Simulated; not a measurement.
The parent structure is AlN in the wurtzite structure (space group P6_3mc, No. 186; a = 3.130 Å, c = 5.018 Å).

Structures relaxed with PBE (PAW; 420 eV plane waves; spin-orbit coupling left out).

Base:

Simulated powder pattern, Mo Kα, λ = 0.71073 Å (kinematic, ideal powder, no thermal factors, no anomalous dispersion; the 8 strongest lines at most, above 2 %, up to 2θ = 40°):

```csv
2θ (°),I/Imax (%),hkl
15.06,100,(100)
16.29,63,(002)
17.14,96,(101)
22.25,37,(102)
26.25,71,(110)
28.91,65,(103)
31.04,51,(112)
39.44,21,(203)
```

The change: Ga replaces 33.3 % of the Al, ordered in a cell of 12 atoms (starting symmetry R3) and fully relaxed.

Starting cell:

```yaml
crystal:
  lattice:
    - [-4.74935, -2.74204, 0.00000]
    - [-4.74935, 2.74204, 0.00000]
    - [-3.16623, 0.00000, -5.07562]
  atoms:
    - { symbol: Al, position: [0.66779, 0.00112, 0.99663] }
    - { symbol: Ga, position: [0.33446, 0.66779, 0.99663] }
    - { symbol: Ga, position: [0.00112, 0.33446, 0.99663] }
    - { symbol: Al, position: [0.83446, 0.50112, 0.49663] }
    - { symbol: Al, position: [0.50112, 0.16779, 0.49663] }
    - { symbol: Al, position: [0.16779, 0.83446, 0.49663] }
    - { symbol: N, position: [0.87394, 0.20728, 0.37817] }
    - { symbol: N, position: [0.54061, 0.87394, 0.37817] }
    - { symbol: N, position: [0.20728, 0.54061, 0.37817] }
    - { symbol: N, position: [0.70728, 0.37394, 0.87817] }
    - { symbol: N, position: [0.37394, 0.04061, 0.87817] }
    - { symbol: N, position: [0.04061, 0.70728, 0.87817] }
```

Q: How do the reflections move or split?

A: 
Simulated powder pattern, Mo Kα, λ = 0.71073 Å (kinematic, ideal powder, no thermal factors, no anomalous dispersion; the 8 strongest lines at most, above 2 %, up to 2θ = 40°):

```json
[
 {"2θ (°)": "7.99", "I/Imax (%)": "24", "hkl": "(003)"},
 {"2θ (°)": "14.93", "I/Imax (%)": "73", "hkl": "(110)"},
 {"2θ (°)": "16.01", "I/Imax (%)": "43", "hkl": "(006)"},
 {"2θ (°)": "16.96", "I/Imax (%)": "100", "hkl": "(2 -1 3)"},
 {"2θ (°)": "21.96", "I/Imax (%)": "37", "hkl": "(2 -1 6)"},
 {"2θ (°)": "26.02", "I/Imax (%)": "45", "hkl": "(300)"},
 {"2θ (°)": "28.48", "I/Imax (%)": "46", "hkl": "(2 -1 9)"},
 {"2θ (°)": "30.70", "I/Imax (%)": "36", "hkl": "(306)"}
]
```

The indices refer to each structure's own conventional cell; one index is shown for lines that coincide. The space group is now R3 (No. 146).

These are small ordered cells, not random alloys; other orderings at the same x differ. Stability against distortions was not tested.
